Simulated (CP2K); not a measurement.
## Refining one setting for TiP₄O₁₂ (C2/c, 34 atoms in the cell)

```
Ti(PO3)4
1.0
    6.98205     0.00000     0.00000
   -2.10454     6.65732     0.00000
   -0.37225    -0.50809     9.56835
Ti P O
2 8 24
Direct
  0.10696   0.89304   0.25000
  0.89304   0.10696   0.75000
  0.72414   0.78264   0.46561
  0.27586   0.21736   0.53439
  0.21736   0.27586   0.03439
  0.78264   0.72414   0.96561
  0.34798   0.71900   0.02615
  0.65202   0.28100   0.97385
  0.28100   0.65202   0.47385
  0.71900   0.34798   0.52615
  0.74728   0.92940   0.59014
  0.25272   0.07060   0.40986
  0.07060   0.25272   0.90986
  0.92940   0.74728   0.09014
  0.85280   0.85920   0.34476
  0.14720   0.14080   0.65524
  0.14080   0.14720   0.15524
  0.85920   0.85280   0.84476
  0.58893   0.76619   0.02209
  0.41107   0.23381   0.97791
  0.23381   0.41107   0.47791
  0.76619   0.58893   0.52209
  0.33040   0.86308   0.14671
  0.66960   0.13692   0.85329
  0.13692   0.66960   0.35329
  0.86308   0.33040   0.64671
  0.28352   0.75744   0.60913
  0.71648   0.24256   0.39087
  0.24256   0.71648   0.89087
  0.75744   0.28352   0.10913
  0.71255   0.49965   0.90291
  0.28745   0.50035   0.09709
  0.50035   0.28745   0.59709
  0.49965   0.71255   0.40291
```

Method: CP2K 2026.2 with PBEsol, GPW, DZVP-MOLOPT-SR-GTH basis, GTH-PBE potentials (GTH_POTENTIALS).

The starting cell comes from a database of computed structures (which also holds hypothetical and non-ambient phases and stackings), without a prior relaxation at this level. Its lattice was rescaled by a random factor within 2.5 % of one. Values carry the incompleteness of an atom-centred basis. The potentials were made for another functional than the one used.

Held fixed: CUTOFF = 600 Ry; REL_CUTOFF = 60 Ry; KPOINTS/SCHEME = MONKHORST-PACK 3 3 2; GAMMA_CENTERED = T; XC_FUNCTIONAL = PBE:PBESOL; Ti/BASIS_SET = DZVP-MOLOPT-SR-GTH-q12; Ti/POTENTIAL = GTH-PBE-q12; P/BASIS_SET = DZVP-MOLOPT-SR-GTH-q5; P/POTENTIAL = GTH-PBE-q5; O/BASIS_SET = DZVP-MOLOPT-SR-GTH-q6; O/POTENTIAL = GTH-PBE-q6; METHOD = GPW; EPS_DEFAULT = 1e-10; NGRIDS = 5; SCF_GUESS = ATOMIC; MAX_SCF = 100; ADDED_MOS = 33; MIXING/METHOD = BROYDEN_MIXING; MIXING/ALPHA = 0.3.

ΔF is the free energy per atom less that of the last row (1e-12).

| EPS_SCF | ΔF (meV/atom) | pressure (GPa) | largest force (eV/Å) | gap on the mesh (eV) | iterations |
|---|---|---|---|---|---|
| 0.1 | 31.8 | -2.30 | 1.407 | 2.847 | 4 |
| 0.01 | 2.3 | -0.60 | 0.532 | 2.462 | 7 |
| 0.001 | 0.01 | 0.01 | 0.618 | 2.372 | 12 |
| 0.0001 | 0.00 | 0.02 | 0.614 | 2.374 | 17 |
| 1e-05 | 0.00 | 0.02 | 0.612 | 2.376 | 22 |
| 1e-06 | 0.00 | 0.02 | 0.612 | 2.376 | 28 |
| 1e-08 | 0.00 | 0.02 | 0.612 | 2.376 | 33 |
| 1e-10 | 0.00 | 0.02 | 0.612 | 2.376 | 48 |
| 1e-12 | 0.00 | 0.02 | 0.612 | 2.376 | 61 |

Gap on the mesh within 0.05 eV of the last row: from EPS_SCF = 0.001 on; the one before it is off by 0.086 eV. The value it settles on is 2.38 eV at this level of theory and with the other settings as held.

Largest force within 0.005 eV/Å of the last row: from EPS_SCF = 0.0001 on; the one before it is off by 0.0060 eV/Å. The value it settles on is 0.612 eV/Å at this level of theory and with the other settings as held.

The gap is read on the k-point mesh of the run and can differ from the gap over the whole zone at this level.
